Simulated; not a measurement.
Starting structure for the (111) surface of bcc Ta in its 1x1 cell, outermost plane spacing 0.96 Å in the ideal cut.

```xyz
11
Lattice="4.6938 0.0000 0.0000 -2.3469 4.0650 0.0000 0.0000 0.0000 26.0000" Properties=species:S:1:pos:R:3 pbc="T T T"
Ta     0.0000     2.7100     8.2094
Ta     2.3469     1.3550     9.1675
Ta     0.0000     0.0000    10.1256
Ta     0.0000     2.7100    11.0838
Ta     2.3469     1.3550    12.0419
Ta     0.0000     0.0000    13.0000
Ta     0.0000     2.7100    13.9581
Ta     2.3469     1.3550    14.9162
Ta     0.0000     0.0000    15.8744
Ta     0.0000     2.7100    16.8325
Ta     2.3469     1.3550    17.7906
```

Method: PBE (plane waves to 420 eV, PAW).

Slab: 11 atoms, 9.6 Å thick at the start (thin: gaps and levels are the slab's own); k 9x9x1, smearing 0.1 eV, dipole-corrected; all atoms relaxed; symmetry of the start imposed; no spin, no spin-orbit, no U.

Which atoms move most when this structure relaxes, how far, and what energy is gained?

the energy falls by 0.77 eV. Moves over a fifth of the largest (Å, atoms counted from 1):

| atom | Δx | Δy | Δz |
|---|---|---|---|
| Ta1 | 0.00 | 0.00 | 0.30 |
| Ta11 | 0.00 | 0.00 | -0.30 |
| Ta3 | 0.00 | 0.00 | -0.09 |
| Ta9 | 0.00 | 0.00 | 0.09 |
| Ta2 | 0.00 | 0.00 | 0.07 |
| Ta10 | 0.00 | 0.00 | -0.07 |
| Ta4 | 0.00 | 0.00 | 0.06 |
| Ta8 | 0.00 | 0.00 | -0.06 |

Path of the relaxation:

| step | E − E_final (eV) | largest force component (eV/Å) |
|---|---|---|
| 1 | 0.773 | 1.979 |
| 2 | 0.092 | 0.587 |
| 3 | 0.053 | 0.402 |
| 4 | 0.001 | 0.059 |
| 5 | 0.000 | 0.025 |
| 6 | 0.000 | 0.003 |
